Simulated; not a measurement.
A bare Pd wire along [111], 19 atoms a period, stretched and compressed along its axis from its relaxed period of 6.649 Å, atoms relaxed at each length.

Level of theory: PBE (plane waves to 420 eV, PAW). Mesh 1×1×10. No spin polarisation, so a magnetic state wasn't tested. One-dimensional cell, images about 11 Å apart. An idealised model, cut from the bulk lattice. Only distortions within the start's symmetry and period were free. Buckling under compression is shut out by symmetry and the short period. Energies are free energies at a Fermi–Dirac width of 0.05 eV, from the unstrained cell.

| strain (%) | energy (meV a period) | axial force (nN) |
|---|---|---|
| -3.0 | ? | ? |
| -1.5 | +37 | -1.21 |
| 0.0 | 0 | +0.02 |
| +1.5 | +38 | +1.20 |
| +3.0 | +148 | +2.31 |
| +6.0 | ? | ? |

**Question.** What belongs in the gaps?

**Answer.** 
- +6.0, energy (meV a period): +559
- +6.0, axial force (nN): +4.21
- -3.0, energy (meV a period): +148
- -3.0, axial force (nN): -2.38
